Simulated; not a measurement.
A periodic model of amorphous Si25O58 on polar orthorhombic HfO2 (001): the first 88 atoms (Hf32O56) started as the crystal, and the film has two interfaces. The film was packed at random, melted and quenched on the CHGNet potential while the crystal's atoms were held, annealed with the faces free, and all was then relaxed with DFT. O atoms were pushed apart under 1.9 Å during the dynamics, to hinder bonds among them. The hot cell started wider than the set density and was brought back towards it in steps. It is the lowest in DFT energy of 8 quenches. It is a model cell: composition and starting density were chosen by hand. No dispersion term was used. The lateral cell is the crystal's; c was relaxed. The relaxation (PBE, scalar-relativistic without spin-orbit coupling (plane waves to 420 eV, PAW)) ran on the zone centre alone; on a 2×2×1 Γ-centred mesh force components of up to 0.03 eV/Å and stress components of up to 1.3 GPa stay. No test for moments was completed at PBE. It is one small, fast-quenched sample.

```
CELL_PARAMETERS angstrom
     10.58774     0.00000     0.00000
      0.00000    10.13816     0.00000
      0.00000     0.00000    22.58050
ATOMIC_POSITIONS crystal
  Hf 0.27262 0.39873 0.05280
  Hf 0.02196 0.16408 0.04372
  Hf 0.26820 0.88835 0.04879
  Hf 0.01927 0.64342 0.05315
  Hf 0.78798 0.35740 0.04723
  Hf 0.53002 0.12685 0.03926
  Hf 0.76746 0.86074 0.04785
  Hf 0.53030 0.62377 0.04638
  Hf 0.48990 0.36374 0.15687
  Hf 0.23350 0.14884 0.15584
  Hf 0.48638 0.87397 0.15608
  Hf 0.22637 0.64190 0.15591
  Hf 0.97714 0.37964 0.15819
  Hf 0.73442 0.13652 0.15862
  Hf 0.98582 0.88154 0.15976
  Hf 0.73621 0.63886 0.16336
  Hf 0.27443 0.37645 0.26641
  Hf 0.01997 0.14965 0.26644
  Hf 0.26604 0.88015 0.26776
  Hf 0.01010 0.63838 0.27155
  Hf 0.76624 0.37546 0.27331
  Hf 0.51912 0.13720 0.27311
  Hf 0.76311 0.87559 0.27256
  Hf 0.51326 0.64569 0.27182
  Hf 0.48576 0.37543 0.38400
  Hf 0.22880 0.17008 0.38058
  Hf 0.46531 0.89891 0.38803
  Hf 0.22683 0.63274 0.36729
  Hf 0.97812 0.35664 0.38702
  Hf 0.74855 0.14275 0.38823
  Hf 0.98854 0.89388 0.37089
  Hf 0.72413 0.63538 0.38059
  O  0.42752 0.47854 0.01765
  O  0.14735 0.02486 0.99959
  O  0.40780 0.98970 0.01464
  O  0.19763 0.57528 0.05788
  O  0.95250 0.46105 0.05093
  O  0.67863 0.01691 0.02680
  O  0.93736 0.95710 0.03015
  O  0.69875 0.51175 0.00432
  O  0.12992 0.28576 0.10020
  O  0.38406 0.24201 0.09216
  O  0.12858 0.79097 0.10521
  O  0.39110 0.74565 0.08314
  O  0.63636 0.27201 0.09607
  O  0.88447 0.22518 0.10668
  O  0.63503 0.77016 0.10261
  O  0.88327 0.73149 0.10672
  O  0.31643 0.46196 0.14266
  O  0.07107 0.04958 0.12562
  O  0.31477 0.97289 0.12819
  O  0.05349 0.56170 0.15154
  O  0.80165 0.46117 0.13905
  O  0.56173 0.04625 0.13185
  O  0.81146 0.96258 0.13354
  O  0.56786 0.53827 0.12568
  O  0.12255 0.28627 0.21091
  O  0.37423 0.23407 0.21087
  O  0.11793 0.77976 0.21634
  O  0.36604 0.74053 0.20716
  O  0.61872 0.27697 0.21648
  O  0.86783 0.23825 0.21537
  O  0.61476 0.77916 0.21545
  O  0.86616 0.73868 0.21932
  O  0.44206 0.47261 0.24176
  O  0.18622 0.04921 0.23555
  O  0.43616 0.97058 0.24007
  O  0.19131 0.55688 0.25678
  O  0.93430 0.46602 0.24550
  O  0.68500 0.04422 0.24167
  O  0.93890 0.97306 0.24148
  O  0.68465 0.54903 0.24425
  O  0.13490 0.28946 0.32095
  O  0.38203 0.24088 0.32450
  O  0.12636 0.78502 0.32648
  O  0.37628 0.74379 0.32463
  O  0.63207 0.28220 0.33557
  O  0.88679 0.23503 0.32588
  O  0.63073 0.78647 0.33258
  O  0.87777 0.73658 0.33390
  O  0.32247 0.46552 0.35669
  O  0.07685 0.05576 0.34635
  O  0.31072 0.98255 0.35046
  O  0.05678 0.54524 0.36224
  O  0.81329 0.47774 0.35148
  O  0.57195 0.04773 0.35528
  O  0.82755 0.98317 0.34596
  O  0.56233 0.54564 0.35077
  Si 0.85427 0.96065 0.66192
  Si 0.35532 0.77632 0.61224
  Si 0.87348 0.97299 0.49753
  Si 0.16757 0.26649 0.91795
  Si 0.27139 0.24314 0.75035
  Si 0.24844 0.22886 0.60853
  Si 0.98389 0.94908 0.77114
  Si 0.07542 0.41574 0.81629
  Si 0.78129 0.69670 0.53445
  Si 0.03905 0.91428 0.97791
  Si 0.58358 0.35547 0.52677
  Si 0.41860 0.14084 0.49769
  Si 0.34927 0.49387 0.57382
  Si 0.74875 0.63320 0.96071
  Si 0.11393 0.86605 0.67207
  Si 0.82846 0.44199 0.59593
  Si 0.36358 0.70824 0.48442
  Si 0.77873 0.46360 0.84313
  Si 0.96257 0.17871 0.59478
  Si 0.92854 0.08180 0.88537
  Si 0.76457 0.56655 0.71720
  Si 0.39050 0.19493 0.83730
  Si 0.03487 0.67718 0.75870
  Si 0.65117 0.20778 0.89947
  Si 0.63108 0.77637 0.63886
  O  0.33191 0.14794 0.55867
  O  0.48418 0.81953 0.64618
  O  0.84098 0.84364 0.53769
  O  0.24227 0.87446 0.63403
  O  0.11864 0.77966 0.98988
  O  0.69337 0.35077 0.87339
  O  0.65054 0.70147 0.57464
  O  0.87271 0.11714 0.64718
  O  0.33955 0.55529 0.50674
  O  0.03874 0.18115 0.90882
  O  0.30792 0.10475 0.78848
  O  0.11155 0.15769 0.60953
  O  0.71356 0.50765 0.78054
  O  0.98011 0.88101 0.63567
  O  0.30364 0.20356 0.89819
  O  0.10236 0.97749 0.72536
  O  0.59596 0.22597 0.96653
  O  0.75296 0.01884 0.45815
  O  0.33521 0.61609 0.62112
  O  0.10891 0.56358 0.79440
  O  0.92177 0.40810 0.82869
  O  0.76239 0.65824 0.46496
  O  0.71763 0.90908 0.63963
  O  0.12252 0.72072 0.70311
  O  0.96323 0.06932 0.81598
  O  0.66805 0.68025 0.69425
  O  0.00986 0.80492 0.80207
  O  0.17035 0.29404 0.98940
  O  0.10827 0.26045 0.43332
  O  0.72071 0.37695 0.55483
  O  0.90286 0.62647 0.73132
  O  0.96633 0.93902 0.91588
  O  0.55724 0.19650 0.51858
  O  0.29544 0.22932 0.67916
  O  0.77608 0.58679 0.89267
  O  0.83795 0.27971 0.43395
  O  0.14689 0.40155 0.88017
  O  0.94497 0.33811 0.59272
  O  0.42467 0.00040 0.46345
  O  0.23984 0.73217 0.44146
  O  0.87044 0.58495 0.56751
  O  0.24111 0.38410 0.58809
  O  0.85278 0.93857 0.73341
  O  0.57092 0.41753 0.46022
  O  0.37139 0.24028 0.44213
  O  0.77813 0.11268 0.89342
  O  0.36503 0.80368 0.54179
  O  0.13065 0.30726 0.76772
  O  0.92699 0.09670 0.53562
  O  0.48583 0.73539 0.44240
  O  0.87170 0.70741 0.99047
  O  0.63663 0.73916 0.98193
  O  0.37794 0.32634 0.79206
  O  0.48533 0.41859 0.57562
  O  0.78050 0.45687 0.66476
  O  0.88045 0.23556 0.99607
  O  0.98932 0.91919 0.45496
  O  0.53379 0.15422 0.85667
```

Cut-offs for bonds: Hf-Hf 3.34 Å, Hf-O 2.70 Å, Hf-Si 2.89 Å, O-O 1.58 Å, O-Si 1.90 Å, Si-Si 2.60 Å. Two cations that share two anions don't count as bonded, nor two that share one unless they lie closer than Hf-Hf 3.25 Å, Hf-Si 2.81 Å, Si-Si 2.38 Å. Bonds from atoms of the crystal to atoms of the film: 24 Hf-O, 3 O-Si.

At PBE the highest filled and lowest empty level of the cell lie 3.54 eV apart on a 2×2×1 Γ-centred mesh and 3.56 eV at the zone centre alone. Single points at the zone centre follow on the same geometry (r2SCAN at 500 eV). Shares are charges in the atoms' smoothed Voronoi cells, summed over 1 Å slices within the crystal's planes.

Question: What gap do r2SCAN give at the zone centre, and where do the two edge levels lie?

Answer: 
```tsv
functional	gap at the zone centre (eV)	share of the highest filled level in the crystal's slices	share of the lowest empty level there
PBE	3.56	0.88	0.99
r2SCAN	3.99	0.89	0.99
```
At r2SCAN the highest filled level lies in the crystal and the lowest empty one in the crystal. With both there, this is a gap of the thin crystal layer with its faces, not of the bulk crystal.
